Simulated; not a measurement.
Worked calculations on one periodic cell of amorphous In9Ga9Zn9O41Nb2: In9Ga9Zn9O41Nb2, 70 atoms, volume 889.1 Å³, made by a melt-quench on the CHGNet potential and relaxed with DFT. O atoms were pushed apart under 1.9 Å during the dynamics, to hinder bonds among them. It is a model cell: composition and starting density were chosen by hand, and all elements were melted together. Cycles of charging were run to anneal it. Method: PBE, scalar-relativistic without spin-orbit coupling (plane waves to 420 eV, PAW). Sampling: a 2×2×2 Γ-centred mesh; Fermi-Dirac width 0.02 eV; no spin polarisation. Its volume was held where the quench left it, its shape was free, and it stands at a mean pressure of 0.3 GPa with stress components up to 0.3 GPa; the relaxation ran on the zone centre alone. Its density went from a set 5.77 to 5.77 g/cm³. The cell is small and was quenched far faster than a real film, so it is one sample of the glass.

Question: Count formal charges (In +3, Ga +3, Zn +2, O -2, Nb +5). What does the count lead one to expect at the Fermi level, and what does the calculation give?

Answer: 9 × (+3) + 9 × (+3) + 9 × (+2) + 41 × (-2) + 2 × (+5) = 0. The charges balance, so the anion-derived valence states can be full and a gap can open. On this mesh the highest filled and lowest empty level lie 1.13 eV apart, the PBE gap of this cell.

Four energies for a hole at PBE on the zone centre alone (charged cells in a uniform background, spin-polarised): neutral at the neutral geometry -146677.178 eV; charged at the neutral geometry -146684.418 eV; charged and relaxed -146684.494 eV; neutral at the charged geometry -146677.072 eV.

Question: Find the two relaxation energies and their sum, the reorganisation energy.

Answer: On charging: -146684.418 − (-146684.494) = 0.076 eV. On discharging: -146677.072 − (-146677.178) = 0.106 eV. The sum is 0.182 eV. The carrier's level spreads over 18 of the 70 atoms' worth, more than a fifth of the atoms or a third of the atoms of its main element (six at least), and the sum is small, so it counts as a band carrier, whose relaxation energy shrinks as the cell grows. PBE's self-interaction favours spread-out carriers, so a hybrid can localise more.
